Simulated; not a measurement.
HfN: biaxial strain −0.50 %, plane normal [001], relaxed out of plane

Start from HfN in the rock salt structure (space group Fm-3m, No. 225; a = 4.5482 Å; relaxed with 0.1 eV smearing). Axes: x, y, z lie along the cube axes.

The change: biaxial strain −0.50 %, plane normal [001], relaxed out of plane (Cartesian); in-plane vectors clamped, the third vector and the atoms free.

All numbers come from PBE, without spin-orbit coupling. Settings: 22×22×22 k-points, 0.1 eV Fermi–Dirac smearing.

Space group: I4/mmm (No. 139) (base Fm-3m (No. 225))
Energy relative to the base (free energy F): +1.2 meV/atom
Pressure (mean of the normal stresses, compression positive): 2.2 GPa (base 0.0 GPa)
Band gap: zero (base zero)
Out-of-plane strain: +0.19 %
Mean in-plane stress (compression positive): +3.3 GPa

Cost of the whole job for the changed cell (relaxation, final SCF and bands): very roughly 90 core-seconds.

Whether these cells are dynamically stable was not tested. The final runs are not spin-polarised. An odd electron count without spin: HfN.
